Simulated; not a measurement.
# A computed series for Mg3Sb2: alloy series

Take Mg3Sb2 (space group P-3m1, No. 164; a = 4.551 Å, c = 7.181 Å) as the base.

The other end (x = 1) is Mg₃Te₂ (space group P-3m1, No. 164; a hypothetical phase, not in the database extracts checked): 27.25 Å³/atom, gap zero; this end may not be an ambient phase.

Te replaces a fraction x of Sb; each row is one arrangement (x, atoms in the cell, starting space group or random), fully relaxed.

Calculations: Kohn–Sham DFT with the PBEsol functional, run with PAW and 420 eV plane waves, no SOC.

Notes on the quantities. mixing energy: to 0.01 eV only: unlike meshes or grids; against an end that may be hypothetical.

| case | density | mixing energy |
|---|---|---|
| base | 4.08 g/cm³ | – |
| x(Te) = 0.25, 10 atoms, Cm | 4.04 g/cm³ | -0.02 eV/atom |
| x(Te) = 0.5, 10 atoms, P-3m1 | 4.00 g/cm³ | +0.01 eV/atom |
| x(Te) = 0.75, 10 atoms, P3m1 | 4.03 g/cm³ | 0.00 eV/atom |

These are small ordered cells, not random alloys; other orderings at the same x differ. Spin-orbit coupling, missing from the scalar runs, can matter with Sb. Whether these cells are dynamically stable was not tested. All final runs are without spin polarisation. An odd electron count without spin: Mg6Sb3Te and Mg6SbTe3. Mg3Te2 changed shape or symmetry markedly on relaxing and may have left the parent's structure type. Under x(Te) = 0.75, 10 atoms, P3m1 the cell changed shape so far that it is another structure. A zero or small gap of Mg3Sb2 can be the functional's error rather than a property of the material.
